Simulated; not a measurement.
## Cs_Pb in orthorhombic CsPbBr3

Computed with PBE, PAW (plane waves to 420 eV). The supercell holds 80 host sites (2×1×2 repeats of a cell of 20 atoms), with a 1×2×1 shifted k-point sampling for the final energies. Site at the start: the Pb site. Charged cells carry a point-charge image correction with potential alignment at far atoms. Dielectric constants: PBE linear response of the host. Host gap at this level: 2.13 eV. These values are not converged in cell size to better than tenths of an eV.  Spin–orbit coupling is left out, which matters for these heavy elements. Each state is the lowest found from its start.

Charges with a result: +1, 0, −1. Others weren't obtained, and one of them could lie lower, also by skipping a charge.

```csv
charge,moment (μB),point group,largest move off a lattice site (Å),image correction with alignment (eV)
+1*,not spin-polarised,Ci,0.55,–
0*,quenched,–,0.59,–
−1,not spin-polarised,Ci,0.60,0.04
```

* At this level the carrier isn't localised at the defect: at charge +1 holes occupy the valence band; at charge 0 holes occupy the valence band. Such a state is shallow or no state of the defect, and this cell gives it no level.

Point groups are those of the whole cell at tolerances of 0.03 and 0.1 Å ("near" where only the looser one holds); none is given for unsettled states.

Starting moments that weren't kept: charge 0 began with 1 μB and ended with 0.0.

Flagged in the runs: a doubtful potential alignment, a host whose relaxation on this sampling wasn't shown to rest, a strain field that reaches the edge of the cell.

All states together cost about 110 core-minutes (a rough figure).
